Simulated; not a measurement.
```
CELL_PARAMETERS angstrom
      3.13023     0.00000     0.00000
     -1.56511     2.71086     0.00000
      0.00000     0.00000     5.01811
ATOMIC_POSITIONS crystal
  Al 0.00000 0.00000 0.99673
  N  0.00000 0.00000 0.37827
  Al 0.66667 0.33333 0.49673
  N  0.66667 0.33333 0.87827
```

Values marked by level come from PBE (plane waves to 420 eV, PAW); HSE06 (plane waves to 420 eV, PAW). Geometries and values that name no level are of the first. No spin–orbit coupling; PBE gaps are too small against experiment. Its k-point mesh 9×9×5, Fermi–Dirac width 0.01 eV. HSE06 ran on meshes of its own (6×6×3); its edges and gaps are taken over the mesh and over extra points off it, mostly where PBE has its edges.

Task: Which polytype is this, and how does it compare with the cubic form?

Result: AlN 2H (hh), stacking AC, hexagonality 100 %, space group P6_3mc; -21.4 meV/atom against 3C, layer spacing over a = 0.8016 (ideal 0.8165), PBE gap 4.03 eV, HSE06 gap 5.38 eV.
